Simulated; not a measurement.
## Rh: response to strain

Base system: Rh in the fcc (Cu type) structure (space group Fm-3m, No. 225; a = 3.802 Å; relaxed with 0.1 eV smearing).

Strains are applied to the cell and any free atomic positions relax.

All numbers come from r2SCAN (PAW, scalar-relativistic without spin-orbit coupling).

Candidates:
(a) isotropic strain −0.50 %
(b) isotropic strain −1.50 %
(c) isotropic strain −2.00 %
(d) isotropic strain −1.00 %
(e) isotropic strain −3.00 %

Notes on the quantities. energy relative to the base: free energy F.

Problem. Order them by energy relative to the base, lowest first.

Solution. (a) isotropic strain −0.50 % (+2.8 meV/atom), (d) isotropic strain −1.00 % (+11 meV/atom), (b) isotropic strain −1.50 % (+26 meV/atom), (c) isotropic strain −2.00 % (+47 meV/atom), (e) isotropic strain −3.00 % (+110 meV/atom)

No phonon test of stability was made. All final runs are without spin polarisation.
